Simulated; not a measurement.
What x(Sn) = 0.5, 12 atoms, C2/c does to TiS2

Take TiS₂ in the CdI2 type structure (space group P-3m1, No. 164; a = 3.410 Å, c = 5.741 Å; layered, stacked along the Cartesian z axis) as the base.

The other end (x = 1) is SnS2 in the CdI2 type structure (space group P-3m1, No. 164; layered, stacked along the Cartesian z axis): 23.08 Å³/atom, gap 1.76 eV.

Now apply this change: Sn replaces 50.0 % of the Ti, ordered in a cell of 12 atoms (starting symmetry C2/c) and fully relaxed.

All numbers come from r2SCAN+rVV10, PAW, 500 eV (spin-orbit coupling left out). Settings: 6×6×6 k-points, 0.05 eV Fermi–Dirac smearing, for the changed cell.

```tsv
quantity	base	changed	shift
volume per atom	19.27 Å³	21.49 Å³	+2.22 Å³
density	3.22 g/cm³	3.80 g/cm³	+0.58 g/cm³
shortest interatomic distance	4.572 bohr	4.488 bohr	-0.084 bohr
band gap	0.13 eV	0.65 eV	+0.52 eV
gap character (in this cell's own zone, which can be folded)	–	indirect, Γ → Γ–M₂ (83 % along)	–
valence-band top at Γ (three highest levels, from the VBM)	0.00, 0.00, -0.15 eV	0.00, -0.37, -0.38 eV	–
mixing energy (to 0.01 eV only: unlike meshes or grids)	–	+0.06 eV/atom	–
bowing parameter b of this ordering, from Eg = [1−x] Eg[0] + x Eg[1] − b x [1−x]	–	1.2 eV	–
mean first-shell distances	–	Ti–S 2.453 Å (end compound 2.419 Å), Sn–S 2.559 Å (end compound 2.571 Å)	–
```

Final structure:

```xyz
12
Lattice="5.8538 -3.5912 0.0000 5.8538 3.5912 0.0000 -0.1120 0.0000 6.1325" Properties=species:S:1:pos:R:3 pbc="T T T"
Ti     5.7697    -0.7378     4.5994
Sn     5.7697     2.7262     4.5994
Ti     5.8258     0.7378     1.5331
Sn     5.8258    -2.7262     1.5331
S      4.3813    -0.8165     2.5992
S      4.3843     2.6024     2.5042
S      4.3253     0.8165     5.6655
S      4.3283    -2.6024     5.5705
S      7.2112    -2.6024     3.6283
S      7.2142     0.8165     3.5333
S      7.2702    -0.8165     0.4670
S      7.2672     2.6024     0.5621
```

Cost of the whole job for the changed cell (relaxation, final SCF and bands): roughly 19 core-minutes.

Each cell is one ordered arrangement of few atoms, which overstates ordering effects compared with a random alloy. No phonon test of stability was made. The final runs are not spin-polarised. A zero or small gap of TiS2 can be the functional's error rather than a property of the material. k-point labels follow each cell's own Brillouin zone.
